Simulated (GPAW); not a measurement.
**Quick settings and what they miss: FeSi (P2_13, 8 atoms in the cell)**

Self-consistent single point.

```
CELL_PARAMETERS angstrom
      4.44051     0.00000     0.00000
      0.00000     4.44051     0.00000
      0.00000     0.00000     4.44051
ATOMIC_POSITIONS crystal
  Fe 0.86309 0.63691 0.36309
  Fe 0.63691 0.36309 0.86309
  Fe 0.36309 0.86309 0.63691
  Fe 0.13691 0.13691 0.13691
  Si 0.15870 0.34130 0.65870
  Si 0.34130 0.65870 0.15870
  Si 0.65870 0.15870 0.34130
  Si 0.84130 0.84130 0.84130
```

Method: PBE, GPAW PAW datasets PBE (gpaw-data 1.0.1) (plane waves; GPAW).

Base settings: mode = pw; ecut = 850 eV; xc = PBE; kpts = 5 5 5; mesh shift (steps) = 0 0 0; occupations.name = methfessel-paxton; occupations.width = 0.1 eV; occupations.order = 1; nbands = -4; convergence.bands = -2; symmetry.symmorphic = false; symmetry.tolerance = 0.0005.

Tight run (finer mesh or higher cutoff; not a proven limit): ecut: 850 eV → 1190 eV; kpts: 5 5 5 → 7 7 7; convergence.energy: default → 2e-11 eV/electron; convergence.density: default → 2e-07 e/electron; convergence.eigenstates: default → 2e-15. It gave top of the valence band (on the code's own zero) 11.56 eV; gap on the k-point mesh 0.16 eV; pressure 3.77 GPa; largest force (vector length) 0.035 eV/Å.

Quick runs, as changes from the base:
- A: the base itself
- B: ecut: 850 eV → 425 eV; kpts: 5 5 5 → 2 2 2
- C: ecut: 850 eV → 680 eV; xc: PBE → LDA; kpts: 5 5 5 → 6 6 6; convergence.energy: default → 2e-05 eV/electron; convergence.density: default → 0.0002 e/electron; convergence.eigenstates: default → 2e-09; potentials: GPAW PAW datasets LDA (gpaw-data 1.0.1) [LDA (Perdew-Wang 92)]
- D: ecut: 850 eV → 510 eV; kpts: 5 5 5 → 1 1 1; occupations.name: methfessel-paxton → fermi-dirac; occupations.width: 0.1 eV → 0.272 eV; occupations.order: 1 → default; convergence.energy: default → 2e-06 eV/electron; convergence.density: default → 7e-05 e/electron; convergence.eigenstates: default → 2e-10
- E: kpts: 5 5 5 → 4 4 4; kpts_shift: 0 0 0 → 0.5 0.5 0.5; occupations.width: 0.1 eV → 0.136 eV; convergence.energy: default → 2e-06 eV/electron; convergence.density: default → 7e-05 e/electron; convergence.eigenstates: default → 2e-10

Energies are extrapolated to zero smearing width, which holds to low order in the width alone.

Dashes: pressure of B, C, D, not trusted under the cutoff at which GPAW's stress was checked; time of B, D, under 30 s; energy of C, another energy zero; gap of C, no gap found; gap of D, left out as unsure on this mesh or at this smearing.

Gaps are read on each run's own mesh, which may miss the band edges.

† marks runs with another functional, U, potentials or spin treatment: their distance from the tight run is not a convergence error alone.

The count of work is k-points × plane waves × bands × iterations; it is no time. Core times come from one kind of shared machine and are given to one figure; runs under 30 s give none.

The starting cell comes from a database of computed structures (which also holds hypothetical and non-ambient phases and stackings), without a prior relaxation at this level. Its lattice was rescaled by a random factor within 2.5 % of one. Spin polarisation is off. In the base run, with a pressure of about 3 GPa the cell is away from its equilibrium volume at this level.

| run | energy less tight (meV/atom) | pressure less tight (GPa) | largest miss in a force vector (eV/Å) | gap on the mesh less tight (eV) | count of work / tight | core time / tight (rough) |
|---|---|---|---|---|---|---|
| A | 2.2 | -0.27 | 0.001 | 0.019 | 0.13 | 0.2 |
| B | 51.1 | – | 0.028 | 0.030 | 0.014 | – |
| C† | – | – | 0.183 | – | 0.36 | 0.4 |
| D | 455.4 | – | 0.356 | – | 0.0035 | – |
| E | 3.5 | -0.23 | 0.006 | 0.005 | 0.069 | 0.1 |

Among the runs at the tight run's level, the energy misses run from 2.2 to 455.4 meV/atom.
